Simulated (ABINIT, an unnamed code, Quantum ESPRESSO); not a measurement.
# LaCu2 (P6/mmm, 3 atoms in the cell) computed with different codes at matched settings

Self-consistent single point.

```
LaCu2
1.0
    4.30029     0.00000     0.00000
   -2.15015     3.72416     0.00000
    0.00000     0.00000     3.85096
La Cu
1 2
Direct
  0.00000   0.00000   0.00000
  0.33333   0.66667   0.50000
  0.66667   0.33333   0.50000
```

Shared settings, as the unnamed code writes them: kpoints.mp_grid.grid = 9 9 9; scf.occupations.method = fermi_dirac; scf.occupations.width = 0.05 eV. Potentials and cutoffs stand in the table.

| code | model | pressure (GPa) | cutoff |
|---|---|---|---|
| unnamed code | PBEsol, PAW files made with PBE | -2.61 | default |
| Quantum ESPRESSO | PBEsol, GBRV 1.5 ultrasoft (PBESOL) pseudopotentials | -2.97 | 50 Ry |
| ABINIT | PBEsol, PAW (JTH v2.0 PBE PAW, files made for PBE) | -2.53 | 30 Ha |

On the unnamed code's run: spin polarisation is off.

The spread over the programs that give each value: pressure within 0.44 GPa.

The unnamed code's pressure is given at a fixed set of plane waves, as the other plane-wave codes print theirs; with its correction for the finite basis it is -2.58 GPa.

The starting cell comes from a database of computed structures (which also holds hypothetical and non-ambient phases and stackings), without a prior relaxation at this level.

Left out of this page: Elk (not drawn, or without a comparable value).

Keys are those of the unnamed code.
